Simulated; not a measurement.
Response to strain in P

Consider P (space group Cmce, No. 64; a = 3.323 Å, b = 10.186 Å, c = 4.158 Å; layered, stacked along the Cartesian y axis; relaxed with 0.1 eV smearing). Axes: x, y, z lie along a, b, c of the conventional cell.

Strains are applied to the cell and any free atomic positions relax; under biaxial strain the out-of-plane vector relaxes too.

Computed with DFT with PBE-D3(BJ), PAW potentials and a 420 eV plane-wave cutoff, scalar-relativistic without spin-orbit coupling, earlier PAW set.

Notes on the quantities. pressure: mean of the normal stresses, compression positive; energy relative to the base: free energy F.

```csv
case,volume per atom,pressure,energy relative to the base
base,17.59 Å³,0.0 GPa,0 meV/atom
"biaxial strain −0.64 %, plane normal [001], relaxed out of plane",17.49 Å³,0.5 GPa,–
"biaxial strain +0.54 %, plane normal [001], relaxed out of plane",17.68 Å³,-0.4 GPa,–
isotropic strain −1.34 %,16.89 Å³,2.0 GPa,+4.1 meV/atom
isotropic strain +0.65 %,17.94 Å³,-0.9 GPa,+0.9 meV/atom
isotropic strain +0.89 %,18.07 Å³,-1.1 GPa,+1.7 meV/atom
isotropic strain +1.99 %,18.66 Å³,-2.4 GPa,+8.4 meV/atom
uniaxial strain ε_zz = −5.47 %,16.63 Å³,1.6 GPa,+6.6 meV/atom
uniaxial strain ε_zz = +0.92 %,17.75 Å³,-0.3 GPa,+0.2 meV/atom
uniaxial strain ε_zz = +2.23 %,17.98 Å³,-0.6 GPa,+1.1 meV/atom
```

Whether these cells are dynamically stable was not tested.
